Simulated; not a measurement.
Input and output of a self-consistent single point for NiPt (P4mm, 2 atoms in the cell) (unnamed code).

Method of the run: PBEsol, default PAW files made with PBE (plane waves; the unnamed code).

```yaml
crystal:
  lattice:
    - [2.69639, 0.00000, 0.00000]
    - [0.00000, 2.69639, 0.00000]
    - [0.00000, 0.00000, 3.56043]
  atoms:
    - { symbol: Ni, position: [0.50000, 0.50000, 0.51404], spin: 2.0 }
    - { symbol: Pt, position: [0.00000, 0.00000, 0.00000], spin: 1.0 }
```
(The spins are starting values, not results.)

Reference input (self-consistent single point, DFT, PBEsol, plane waves, default PAW files made with PBE): basis.ecutwfc = 420 eV; kpoints.mp_grid.grid = 12 12 9; hamiltonian.xc = pbesol; hamiltonian.pseudopotentials = {kind: paw} (the program's default PAW files); magnetization.spin_polarized = true; scf.occupations.method = fermi_dirac; scf.occupations.width = 0.1 eV. This run's input differs from it in these lines:

Unnamed-code input:
```diff
@@ -11,3 +11,3 @@
 kpoints:
-  mp_grid: { grid: [12, 12, 9] }
+  mp_grid: { grid: [9, 9, 7] }
 hamiltonian:
@@ -18,3 +18,3 @@
 scf:
-  occupations: { method: fermi_dirac, width: 0.1 }
+  occupations: { method: fermi_dirac, width: 0.05 }
 output:
```

The program printed (abridged):

```
SCF iter   1: F=—  HF=-18188.327137 eV  |F-HF|=—  |Δ(HF+E_count)|=         —  Δρ=9.66e-2 (↑9.66e-2 ↓7.75e-2)  dr2=2.27e0  dr2_m=1.37e0  M=1.417 μB ∫|m|=1.448 μB  β_m=0.30  ethr=3.10e-3  ⟨swp⟩=5.6  Hψ=11103  notcnv=0
Mixer restart at iter 1: flushing history
all-band conjugate gradients solve this SCF's bands
preconditioner: auto → none
   [... lines left out ...]
SCF iter  13: F=—  HF=-18188.973940 eV  |F-HF|=—  |Δ(HF+E_count)|=   5.31e-9  Δρ=2.31e-6 (↑2.16e-6 ↓2.31e-6)  dr2=4.74e-10  dr2_m=1.11e-9  M=0.891 μB ∫|m|=0.975 μB  β_m=0.85  ethr=7.49e-12  ⟨swp⟩=2.1  Hψ=4207  notcnv=0  defer=115
SCF iter  14: F=-18188.973940 eV  HF=-18188.973940 eV  |F-HF|=1.66e-9  |Δ(HF+E_count)|=  9.35e-10  Δρ=2.17e-6 (↑7.38e-7 ↓2.17e-6)  dr2=1.80e-9  dr2_m=1.37e-10  M=0.891 μB ∫|m|=0.975 μB  ethr=1.32e-12  ⟨swp⟩=6.2  Hψ=10098  notcnv=0
SCF 1 converged in 14 iterations: F = -18188.973940 eV  dr2 = 1.80e-9
Magnetization: 0.8914 μB (18.4457 up, 17.5543 down)
Absolute magnetization: 0.9753 μB (∫|ρ↑−ρ↓|, with the PAW one-centre terms)
Spin contamination: 0.0079 ħ² per cell (⟨S²⟩ above its minimum at these occupations)
Per-site moments (μB) at R_I (Å): [(0.623308050013087, 1.0620495758304365), (0.30176897237035993, 1.0620495758304365)]
Free energy (F): -18188.973940 eV
Internal energy: -18188.950623 eV  (E = F + TS)
E sigma→0 (E₀):  -18188.962282 eV
Entropy (-TS):   -0.023317 eV (-11.658 meV/atom)
Fermi energy:    21.102228 eV
--- Forces (eV/Å), atoms counted from 1 ---
  atom   1  Ni    -0.00000000     0.00000000    -0.51010673
  atom   2  Pt     0.00000000     0.00000000     0.51010793
--- Stress (GPa, compression-positive) ---
       -2.969084       0.000000       0.000000
        0.000000      -2.969084       0.000000
        0.000000       0.000000      -0.498654
  P = ⅓ Tr σ = -2.1456 GPa (-21.456 kbar)
  The stress holds the Pulay correction. Without it, at fixed plane waves, as pw.x and ABINIT print it: P = -2.2063 GPa
```

The run converged in 14 iterations. Against the reference run the free energy rises by 12.6 meV/atom, the pressure goes from -1.74 to -2.15 GPa, the largest force moves little (0.503 to 0.510 eV/Å) and the size of the net moment hardly changes (0.43 to 0.45 μB/atom).

The starting cell comes from a database of computed structures (which also holds hypothetical and non-ambient phases and stackings), without a prior relaxation at this level. Its lattice was rescaled by up to half a per cent. One atom was moved a little off its site on purpose. The magnetic order is the one reached from the typed start; others were not searched systematically. The unnamed code's pressure includes its estimate of the finite-basis (Pulay) stress.
